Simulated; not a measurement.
# Short convergence ladders for LiAlO₂ (R-3m, 4 atoms in the cell)

```
LiAlO2
1.0
    1.39243     0.80392     4.69155
   -1.39243     0.80392     4.69155
    0.00000    -1.60783     4.69155
Li Al O
1 1 2
Cartesian
  0.00000   0.00000   0.00000
  0.00000   0.00000   7.03733
  0.00000   0.00000   3.35826
  0.00000   0.00000  10.71640
```

Base method: LDA (PW92), default PAW files made with PBE (plane waves).

Base settings: basis.ecutwfc = 420 eV; kpoints.mp_grid.grid = 10 10 10; hamiltonian.xc = lda; hamiltonian.pseudopotentials = {kind: paw} (the program's default PAW files); scf.occupations.method = fixed.

Core times come from one kind of shared machine, to one figure; runs under 30 s give none.

**The force threshold of a relaxation**

On LiAlO2 (R3m, 4 atoms in the cell): one atom moved by 0.15 angstrom.

In this ladder: relax = atoms.

The mesh stays at the base's, so the ladder's end is converged at best in this setting alone.

Only quantities that move along the ladder and can be compared are tabulated.

| relax.f_tol | free energy less the last step's (meV/atom) | largest force left (eV/Å) | relaxation steps |
|---|---|---|---|
| 0.2 eV/Å | 0.17 | 0.1285 | 3 |
| 0.1 eV/Å | 0.00 | 0.0110 | 4 |
| 0.05 eV/Å | 0.00 | 0.0163 | 4 |
| 0.03 eV/Å | 0.00 | 0.0199 | 5 |
| 0.02 eV/Å | 0.00 | 0.0003 | 5 |
| 0.005 eV/Å | 0.00 | 0.0004 | 6 |
| 0.001 eV/Å | 0.00 | 0.0004 | 6 |

Coarsest relax.f_tol that holds the free energy within 0.1 meV/atom of the last step, with all finer ones: 0.1 eV/Å; the step before is off by 0.17 meV/atom.

Coarsest relax.f_tol that holds the largest force left within 0.005 eV/Å of the last step, with all finer ones: 0.02 eV/Å; the step before is off by 0.020 eV/Å.

**The dielectric constant against shifted meshes**

In this ladder: kpoints.mp_grid.shift = 0.5 0.5 0.5; dielectric = true; dielectric.field_mesh = kpoints.

Only quantities that move along the ladder and can be compared are tabulated.

```tsv
kpoints.mp_grid.grid	mean ε∞	core time / last (rough)
4 4 4	3.051	–
5 5 5	3.076	–
6 6 6	3.084	–
9 9 9	3.089	0.09
13 13 13	3.089	0.3
20 20 20	3.089	1
```

Coarsest kpoints.mp_grid.grid that holds the mean ε∞ within 0.02 of the last step, with all finer ones: 5 5 5; the step before is off by 0.038.

On the base run: the starting cell comes from a database of computed structures (which also holds hypothetical and non-ambient phases and stackings), without a prior relaxation at this level. Its lattice was rescaled by up to half a per cent.

Keys are those of the program.
